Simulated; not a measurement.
```
CELL_PARAMETERS angstrom
      4.19648     0.00000     0.00000
      0.00000     6.82890     0.00000
      0.00000     0.00000    30.43486
ATOMIC_POSITIONS crystal
  Cd 0.00000 0.00603 0.00329
  S  0.00000 0.38101 0.00063
  Cd 0.50000 0.50444 0.04067
  S  0.50000 0.88057 0.04259
  Cd 0.50000 0.00430 0.12205
  S  0.50000 0.38092 0.12043
  Cd 0.00000 0.50398 0.16042
  S  0.00000 0.88057 0.16178
  Cd 0.00000 0.00398 0.24137
  S  0.00000 0.38057 0.24002
  Cd 0.50000 0.50430 0.27975
  S  0.50000 0.88092 0.28136
  Cd 0.50000 0.00444 0.36113
  S  0.50000 0.38057 0.35921
  Cd 0.00000 0.50603 0.39851
  S  0.00000 0.88101 0.40117
  Cd 0.00000 0.98760 0.48202
  Se 0.00000 0.37602 0.48108
  Cd 0.50000 0.49024 0.52738
  Se 0.50000 0.87749 0.52933
  Cd 0.50000 0.99001 0.61343
  Se 0.50000 0.37693 0.61109
  Cd 0.00000 0.49054 0.65763
  Se 0.00000 0.87736 0.66025
  Cd 0.00000 0.99054 0.74417
  Se 0.00000 0.37736 0.74155
  Cd 0.50000 0.49001 0.78836
  Se 0.50000 0.87693 0.79071
  Cd 0.50000 0.99024 0.87442
  Se 0.50000 0.37749 0.87247
  Cd 0.00000 0.48760 0.91978
  Se 0.00000 0.87602 0.92072
```

These are PBE (plane waves to 420 eV, PAW) values and carry that method's errors. Spin–orbit coupling is left out; PBE gaps are too small against experiment. Its k-point mesh 6×4×1, Fermi–Dirac width 0.01 eV.

### Question
This cell holds two materials in layers. Name them, and give its gap and band alignment.

### Answer
A (10-10) superlattice of 4 layers of CdS and 4 of CdSe (both in the wurtzite type), in-plane lattice that of CdS; the cell holds Cd16S8Se8. Offsets are the edge of CdSe less that of CdS.
The strain of bulk CdSe held on this lattice, in plane and along the normal comes out as -4.26 and -4.55 %, then +4.75 %. The PBE gap of the superlattice over the mesh and listed points off it is 0.57 eV, the valence offset, CdSe less CdS (PBE) comes out as +0.53 eV and the conduction offset, CdSe less CdS (PBE) is -0.08 eV.
